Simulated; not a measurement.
Start of a relaxation of (Al,Ga)As alloy cell AlGa3As4 (zinc blende start), prepared with a machine-learned potential:

```
CELL_PARAMETERS angstrom
      0.00392     5.74782     5.74777
      5.74785     0.00424     5.74746
      5.74820     5.74784     0.00389
ATOMIC_POSITIONS crystal
  Al 0.99725 0.99910 0.99970
  Ga 0.00013 0.00099 0.49949
  Ga 0.00064 0.50048 0.00386
  Ga 0.00044 0.50095 0.49694
  Ga 0.49911 0.00033 0.99970
  Ga 0.50310 0.00047 0.49394
  Al 0.50029 0.49724 0.00256
  Ga 0.49918 0.50119 0.50132
  As 0.12296 0.12420 0.12472
  As 0.12664 0.12422 0.62703
  As 0.12885 0.62736 0.12308
  As 0.12463 0.62468 0.62661
  As 0.62591 0.12582 0.12246
  As 0.62480 0.12529 0.62426
  As 0.62586 0.62453 0.12474
  As 0.62508 0.62494 0.62905
```

All values below come from PBE (plane waves to 420 eV, PAW). Scalar-relativistic, without spin–orbit coupling. Its k-point mesh 4×4×4, Fermi–Dirac width 0.01 eV.

Held fixed: nothing of the cell; free forces relaxed under 0.03 eV/Å.

What does it relax into, and how much energy is released?

The energy falls by 0.022 eV, and the end has space group Amm2.

```
CELL_PARAMETERS angstrom
     -0.00054     5.74115     5.73957
      5.74100    -0.00040     5.73943
      5.74094     5.74096    -0.00034
ATOMIC_POSITIONS crystal
  Al 0.99993 0.99981 0.00027
  Ga 0.00058 0.00036 0.49973
  Ga 0.00033 0.50011 0.00031
  Ga 0.00028 0.50008 0.49968
  Ga 0.50023 0.00006 0.00023
  Ga 0.50037 0.00010 0.49962
  Al 0.50002 0.49975 0.00033
  Ga 0.50048 0.50040 0.49976
  As 0.12490 0.12477 0.12456
  As 0.12502 0.12475 0.62603
  As 0.12607 0.62587 0.12425
  As 0.12532 0.62518 0.62494
  As 0.62601 0.12582 0.12417
  As 0.62539 0.12521 0.62485
  As 0.62498 0.62473 0.12461
  As 0.62495 0.62476 0.62610
```
